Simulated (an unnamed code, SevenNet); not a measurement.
For MoS2 (R3m, No. 160; start mp-1434; the layered 3R polytype), the machine-learned potential SevenNet-0 (trained on PBE and PBE+U data) gives:

```
Property               Result
-------------------  --------
lattice parameter a   3.190 Å
c axis length        21.398 Å
```

What does PBE (unnamed code, PAW) give for the same quantities?


- lattice constant a: 3.185 Å (falls by 0.2 %)
- lattice parameter c: 22.163 Å (goes up by 3.6 %)

Changes are worked out from the printed values.

Unless a cell is named, each level is at its own relaxed cell (SevenNet-0 20.95, PBE 21.63 Å³/atom).

Caveats: the relaxation could not lower the start's symmetry, so the cell can be a saddle point above a distorted one (SevenNet-0, PBE). The unnamed code's density-functional and Hartree–Fock values are scalar-relativistic unless marked +SOC, with PAW data made under PBE.

The layers are held together by van der Waals forces. PBE was run without a dispersion correction and SevenNet-0 learnt from such data, so both c axes are far too long and only weakly determined; the in-plane a is much less affected.
